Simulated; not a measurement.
Consider Mg2FeH6 (space group Fm-3m, No. 225; a = 6.344 Å; non-magnetic).

The values are results of an electronic-structure code, PBEsol, PAW, cutoff 420 eV, no spin-orbit coupling, not measurements.

For the base:

| Property | Result |
|---|---|
| Volume per atom | 7.09 Å³ |
| Electron mass | 2.9 mₑ along k, 0.64 mₑ across (at X) |

Perturbation: cell and atoms relaxed at a pressure of 0.7 GPa.

### Question
What happens to the volume per atom and electron mass?

### Answer
The volume per atom drops by 0.06 Å³, from 7.09 Å³ to 7.03 Å³; the electron mass becomes 3.0 mₑ along k, 0.64 mₑ across (at X) (base: 2.9 mₑ along k, 0.64 mₑ across (at X)).

The levels and masses belong to the bands next to the band gap. Load acts through the strain it causes; cell and atoms are relaxed under it. Masses are band curvatures over ±0.01 Å⁻¹ around the edge. Along k means along the line from Γ to the band edge. Whether these cells are dynamically stable was not tested. Seeded moments were not kept for the base. All final runs are without spin polarisation.
